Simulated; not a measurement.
Lattice parameter a of HgSe (model structure, started from the cinnabar type, P3₂21, No. 154, 6 atoms in the cell) at several levels of theory

No measured value is used here.

```tsv
level (code)	value (Å)
PBE	4.561
PBEsol	4.258
PBE-D3(BJ)	4.281
```

Density-functional levels without +SOC have no spin–orbit coupling. The program's density-functional and Hartree–Fock values are scalar-relativistic unless marked +SOC, with PAW data made under PBE.

A model structure was made by putting elements into a prototype or built by hand; it is no filed structure, need not be a known phase, and can be a saddle point held by its symmetry.

The program is a code for electronic structure.
